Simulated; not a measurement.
The parent structure is NaCl in the rock salt structure (space group Fm-3m, No. 225).

```
NaCl
1.0
    0.00000     2.84776     2.84776
    2.84776     0.00000     2.84776
    2.84776     2.84776     0.00000
Cl Na
1 1
Direct
  0.00000   0.00000   0.00000
  0.50000   0.50000   0.50000
```

Cartesian axes are those of the cell as printed.

Calculations: PBE, spin-orbit coupling left out.

Before the change:

The band gap is 5.00 eV and the valence-band top at Γ is 0.00, 0.00, 0.00 eV.

The change: a free-standing slab of 3 layers (6 atoms, 2 a layer) is cut normal to the z axis, with 15 Å of vacuum and the in-plane cell held at bulk.

**Question.** What does the calculation give for the gap character, band gap, valence-band top at Γ and excess energy per area of both faces after the change?

**Answer.** The gap character comes out as direct at Γ; the band gap decreases by 0.04 eV to 4.96 eV; the valence-band top at Γ (three highest levels, from the VBM) becomes 0.00, 0.00, -0.11 eV (base: 0.00, 0.00, 0.00 eV); the excess energy per area of both faces (slab less bulk energy over the cell's area: twice a surface energy) is 0.29 J/m².

Slab and bulk use different k-meshes, which limits the precision of the excess energy. No phonon test of stability was made. k-point labels follow each cell's own Brillouin zone.
